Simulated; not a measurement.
Au under a change: biaxial strain +0.42 %, plane normal [111], relaxed out of plane

The parent structure is Au in the fcc (Cu type) structure (space group Fm-3m, No. 225; a = 4.1579 Å; relaxed with 0.1 eV smearing). Axes: x, y, z lie along the cube axes.

Perturbation: tensile biaxial strain of 0.42 % in the plane normal to [111], as in epitaxy on a mismatched substrate; the out-of-plane cell vector and the atoms relax.

Calculations: PBE/PAW, no SOC. Settings: 27×27×27 k-points, 0.1 eV Fermi–Dirac smearing.

- Volume per atom: 18.01 Å³ (base 17.97 Å³)
- Space group: R-3m (No. 166) (base Fm-3m (No. 225))
- Shortest interatomic distance: 2.932 Å (base 2.940 Å)
- Energy relative to the base (free energy F): +0.2 meV/atom
- Pressure (mean of the normal stresses, compression positive): -0.3 GPa (base 0.0 GPa)
- Band gap: zero (base zero)
- Out-of-plane strain: -0.63 %

No phonon test of stability was made.
